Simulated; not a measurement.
# SnO: pressure series

Take SnO in the litharge type structure (space group P4/nmm, No. 129; layered, stacked along the Cartesian z axis) as the base.

```
SnO
1.0
    3.83710     0.00000     0.00000
    0.00000     3.83710     0.00000
    0.00000     0.00000     4.75861
Sn O
2 2
Direct
  0.50000   0.00000   0.24344
  0.00000   0.50000   0.75656
  0.00000   0.00000   0.00000
  0.50000   0.50000   0.00000
```

Cell and atoms are relaxed at each pressure.

The values are results of PBE-D3(BJ), no spin-orbit coupling, not measurements.

Notes on the quantities. enthalpy: H = E + PV relative to the base's energy.

| variant | band gap | c/a ratio | lattice parameter a | enthalpy |
|---|---|---|---|---|
| base | zero | 1.240 | 3.837 Å | – |
| pressure −1 GPa | 0.21 eV | 1.268 | 3.853 Å | -0.11 eV/atom |
| pressure 0.9 GPa | zero | 1.223 | 3.824 Å | +0.10 eV/atom |
| pressure 2.1 GPa | zero | 1.206 | 3.806 Å | +0.22 eV/atom |
| pressure 4.5 GPa | zero | 1.185 | 3.771 Å | +0.47 eV/atom |
| pressure 9 GPa | zero | 1.162 | 3.722 Å | +0.90 eV/atom |
| pressure 15 GPa | zero | 1.144 | 3.672 Å | +1.44 eV/atom |
| pressure 22.5 GPa | zero | 1.135 | 3.615 Å | +2.09 eV/atom |
| pressure 30 GPa | zero | 1.127 | 3.571 Å | +2.70 eV/atom |

Load acts through the strain it causes; cell and atoms are relaxed under it. No phonon test of stability was made. No other phases were tried under pressure. The final runs are not spin-polarised. The zero or small gap of SnO can change with the level of theory.
